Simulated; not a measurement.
The reference is KI in the rock salt structure (space group Fm-3m, No. 225; a = 7.007 Å). Axes: x, y, z lie along the cube axes.

The values are results of an electronic-structure code, PBEsol, PAW, cutoff 420 eV, scalar-relativistic without spin-orbit coupling, not measurements.

Base values:

```
Quantity                            Result
-----------------------------  -----------
Gap character                  direct at Γ
Shortest interatomic distance      3.503 Å
```

Modification: the cell is compressed by 0.45 % along x with no lateral relaxation; the atoms relax in the strained cell.

Problem. Predict the new gap character, energy relative to the base, stress and shortest interatomic distance.

Solution. The gap character stays direct at Γ; the energy is nearly the same; the stress (xx, yy, zz, yz, xz, xy; compression positive) amounts to (0.14, 0.02, 0.02, 0.00, 0.00, 0.00) GPa; the shortest interatomic distance shrinks by 0.0158 Å, from 3.503 Å to 3.488 Å.

With I present, leaving out spin-orbit coupling can change the band edges. No phonon test of stability was made. k-point labels follow each cell's own Brillouin zone.
